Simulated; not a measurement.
Band offset of GaP/AlAs (11-20) on AlAs by the potential line-up, from a (11-20) superlattice of 7 layers of GaP and 7 of AlAs (both in the wurtzite type), in-plane lattice that of AlAs; the cell holds Ga14P14Al14As14 (GaP and AlAs held in this type, which need not be the stable form). Offsets are the edge of AlAs less that of GaP.

Levels used, each named beside its values: PBE (plane waves to 420 eV, PAW); HSE06 (plane waves to 420 eV, PAW). Geometries and values that name no level are of the first. Scalar-relativistic, without spin–orbit coupling; PBE gaps are too small against experiment. Its k-point mesh 4×4×1, Fermi–Dirac width 0.01 eV. HSE06 ran on meshes of its own (3×3×5); its edges and gaps are taken over the mesh and over extra points off it, mostly where PBE has its edges.

```
quantity (eV)                                          GaP   AlAs
---------------------------------------------------  -----  -----
valence edge over the bulk's mean potential (HSE06)  2.726  0.722
conduction edge over the same (HSE06)                4.353  3.089
```

In the superlattice the mean electrostatic potential energy in AlAs lies +1.777 eV against that in GaP (PBE).

Work out the offsets and the type of alignment.

Valence: 0.722 − (2.726) + (+1.777) = -0.23 eV. Conduction: 3.089 − (4.353) + (+1.777) = +0.51 eV. The junction is type I (straddling).
